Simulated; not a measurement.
Functionals compared on O on the 1x1 (101) surface of tetragonal ZrO2 (a metastable polymorph) (cut with top plane O), one in a 2x1 cell, started at the site 'over O at depth 1.5 Å', in the program (plane waves, PAW). The structure was relaxed with PBE; the other rows are single points on it, each with its references at the same level. Cutoff 420 eV (500 eV for r2SCAN). The points keep PBE's geometry, so the relaxation of a polaron and the settling of charge on one site are left out. HSE06 used the coarser mesh 2x3x1.

Host crystal: tetragonal ZrO2, with a band gap (PBE, scalar-relativistic without spin-orbit coupling).

Set-up: 37 atoms, 7.6 Å thick at the start under the adsorbate (thin: gaps and levels are the slab's own); mesh 3x3x1; 0.01 eV smearing; dipole correction on; 16 atoms held, the rest relaxed; symmetry of the start imposed; spin-polarised, ending with about 2.0 μB a cell; orders that need a larger cell were not tried, no spin-orbit, no U, no dispersion correction. It is one chosen start, not shown to be the lowest state of the adsorbate. These notes are the PBE run's. RPBE: The program's check for a lower electronic state was not made. r2SCAN: The program's check for a lower electronic state was not made. HSE06: The program's check for a lower electronic state was not made. Adsorption energies are against ½ O2(g). A negative adsorption energy means that the adsorbate is more stable on the surface than in its reference.

```json
[
 {"functional": "PBE", "adsorption energy (eV)": "2.10", "magnetic moment of the cell (μB)": "2.00"},
 {"functional": "RPBE", "adsorption energy (eV)": "…", "magnetic moment of the cell (μB)": "2.00"},
 {"functional": "r2SCAN", "adsorption energy (eV)": "1.96", "magnetic moment of the cell (μB)": "2.00"},
 {"functional": "HSE06", "adsorption energy (eV)": "2.32", "magnetic moment of the cell (μB)": "2.00"}
]
```

Problem. Fill in the missing entries.

Solution. 
- RPBE, adsorption energy (eV): 2.25

The program is an electronic-structure code.
